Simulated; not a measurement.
# Zr, response to strain

The parent structure is Zr in the hcp (Mg type) structure (space group P6_3/mmc, No. 194; a = 3.182 Å, c = 5.124 Å; relaxed with 0.1 eV smearing). Axes: x lies along a and z along c of the hexagonal cell.

Strains are applied to the cell and any free atomic positions relax.

Computed with Kohn–Sham DFT with the PBEsol functional, run with PAW and 420 eV plane waves, no spin-orbit coupling.

Notes on the quantities. energy relative to the base: free energy F.

| case | energy relative to the base | shortest interatomic distance |
|---|---|---|
| base | 0 meV/atom | 3.153 Å |
| tensor shear ε_xz = +1.43 % | +1.3 meV/atom | 3.116 Å |
| tensor shear ε_xz = +2.00 % | +2.5 meV/atom | 3.103 Å |
| tensor shear ε_xz = +0.29 % | +0.1 meV/atom | 3.145 Å |
| tensor shear ε_xz = +0.86 % | +0.5 meV/atom | (withheld) |
| tensor shear ε_xz = +0.57 % | +0.2 meV/atom | 3.138 Å |
| tensor shear ε_xz = +1.14 % | +0.8 meV/atom | (withheld) |
| tensor shear ε_xz = +1.71 % | +1.8 meV/atom | (withheld) |

Q: Some entries are withheld; estimate them.

A: 
- tensor shear ε_xz = +0.86 %, shortest interatomic distance: 3.130 Å
- tensor shear ε_xz = +1.14 %, shortest interatomic distance: 3.123 Å
- tensor shear ε_xz = +1.71 %, shortest interatomic distance: 3.110 Å

Stability against distortions was not tested. The final runs are not spin-polarised.
